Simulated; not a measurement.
**CsCl in the CsCl type structure (space group Pm-3m, No. 221)**

```yaml
crystal:
  lattice:
    - [4.14031, 0.00000, 0.00000]
    - [0.00000, 4.14031, 0.00000]
    - [0.00000, 0.00000, 4.14031]
  atoms:
    - { symbol: Cs, position: [0.00000, 0.00000, 0.00000] }
    - { symbol: Cl, position: [0.50000, 0.50000, 0.50000] }
```

Computed with r2SCAN, no spin-orbit coupling. Settings: 8×8×8 k-points, 0.05 eV Fermi–Dirac smearing.

| Quantity | Result |
|---|---|
| Volume per atom | 35.49 Å³ |
| Density | 3.94 g/cm³ |
| Band gap | 5.91 eV, direct at Γ |
| Electron mass (degenerate bands, along [100]) | 0.36, 1.3 mₑ |
| Lowest conduction-band minima above the VBM | Γ 5.91 eV; M along ⟨110⟩ 6.56 eV |
| Total energy | -3386.969 eV/atom (σ→0; compares only within this code and set-up) |

Effective masses come from finite differences of ±0.01 Å⁻¹. Stability against distortions was not tested.
